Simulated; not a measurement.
```yaml
crystal:
  lattice:
    - [0.00000, 5.63077, 5.63077]
    - [5.63639, -0.00241, 5.63318]
    - [5.63639, 5.63318, -0.00241]
  atoms:
    - { symbol: Mg, position: [0.99974, 0.00026, 0.00026] }
    - { symbol: Mg, position: [0.00007, 0.00051, 0.49935] }
    - { symbol: Mg, position: [0.00007, 0.49935, 0.00051] }
    - { symbol: Zn, position: [0.00056, 0.49944, 0.49944] }
    - { symbol: Mg, position: [0.49974, 0.00026, 0.00026] }
    - { symbol: Mg, position: [0.50007, 0.00051, 0.49935] }
    - { symbol: Mg, position: [0.50007, 0.49935, 0.00051] }
    - { symbol: Zn, position: [0.50056, 0.49944, 0.49944] }
    - { symbol: S, position: [0.12522, 0.12478, 0.12478] }
    - { symbol: S, position: [0.12175, 0.13418, 0.62231] }
    - { symbol: S, position: [0.12175, 0.62231, 0.13418] }
    - { symbol: S, position: [0.13083, 0.61917, 0.61917] }
    - { symbol: S, position: [0.62522, 0.12478, 0.12478] }
    - { symbol: S, position: [0.62175, 0.13418, 0.62231] }
    - { symbol: S, position: [0.62175, 0.62231, 0.13418] }
    - { symbol: S, position: [0.63083, 0.61917, 0.61917] }
```

The mixing enthalpy is taken against the end members in the zinc blende type (which need not be the stable form of MgS), relaxed in the same cell and mesh.

Calculation: PBE (plane waves to 420 eV, PAW). Spin–orbit coupling is left out; PBE gaps are too small against experiment. Its k-point mesh 4×4×4, Fermi–Dirac width 0.01 eV.

Give the composition and order of this alloy cell, and its volume, bond lengths, mixing enthalpy and gap.

A 16-atom cell of (Mg,Zn)S started in the zinc blende structure, site fractions Mg 0.750, Zn 0.250, short-range order -0.11 among the nearest mixed sites (0 is random, a negative value favours unlike neighbours), space group Amm2 at the end, an ordered arrangement that its symmetry holds.
- volume per atom = 22.36 Å³
- Mg–S bonds = 2.456 Å on average, from 2.436 to 2.482 (24)
- S–Zn bonds = 2.391 Å on average, from 2.377 to 2.405 (8)
- mixing enthalpy per site of the mixed sublattice = 21 meV
- departure of the mean lattice parameter from Vegard's line = under 0.15 %, inside the noise of the relaxations
- PBE gap over the mesh and listed points off it = 2.75 eV
